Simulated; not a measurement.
Consider a (001) superlattice of 1 unit cells of CsPbCl3 and 3 of CsPbBr3 (both in the cubic perovskite type), in-plane lattice that of CsPbBr3; the cell holds Cs4Cl3Pb4Br9 (CsPbCl3 and CsPbBr3 held in this type, which need not be the stable form; untilted, as the cell's symmetry holds it, where a distortion can lie lower).

All values below come from PBE (plane waves to 420 eV, PAW). No spin–orbit coupling; it would lower the Pb 6p conduction edge strongly, so the gap with it is much smaller. Its k-point mesh 4×4×1, Fermi–Dirac width 0.01 eV.

Q: Predict its period and gap.

A: period: 23.72 Å
in-plane lattice vector: 6.000 Å
strain of bulk CsPbCl3 held on this lattice, in plane and along the normal: +4.65 %, then -1.31 %
PBE gap of the superlattice over the mesh and listed points off it: 1.85 eV
